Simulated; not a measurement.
BP (Imm2), r2SCAN with spin-orbit coupling, rigid bands: Condition of this run: uniaxial stress along [110] of -12 GPa (compression positive) (the target of the relaxation). band gap 0.94 eV, N_c = 2.39e19 cm⁻³ and N_v = 4.95e18 cm⁻³ at 300 K, conductivity masses along x (a = (0.04, 2.30, 2.24) Å; b = (2.30, 0.04, 2.24) Å; c = (2.34, 2.34, 0.00) Å) of 0.242 mₑ (electrons) and 0.305 mₑ (holes). Take k_BT = 0.02585 eV.

Problem. Find the intrinsic carrier density and the intrinsic Fermi level.

Solution. n_i = √(N_c N_v) exp(−E_g/2k_BT) = 1.09e19 × exp(−18.18) = 1.4e11 cm⁻³. The level lies (k_BT/2) ln(N_v/N_c) = -20 meV from mid-gap (positive towards the conduction band). Each 0.1 eV added to the gap lowers n_i by a factor of 6.9.

Problem. A film of it is 3 nm thick, with its normal along the direction named. Estimate the confinement energies in an infinite well.

Solution. ħ²π²/(2m t²) = 0.376 eV·nm²/(m/mₑ × t²) gives 173 meV for electrons and 137 meV for holes, so the gap would widen to about 1.25 eV. Finite barriers and nonparabolic bands lower this, and with several valleys or bands the heaviest mass along the normal sets the lowest level, not this average.

Problem. What built-in voltage has an abrupt junction with N_A = 1e16 and N_D = 1e18 cm⁻³, all dopants ionised?

Solution. V_bi = E_g/e − (k_BT/e) ln(N_c N_v/(N_A N_D)) = 0.94 − 0.02585 × 9.38 = 0.70 V. It follows the computed gap one for one.

Rigid, parabolic bands with the computed gap; masses take one relaxation time for all states. Geometry: cell and atoms relaxed with PBEsol.
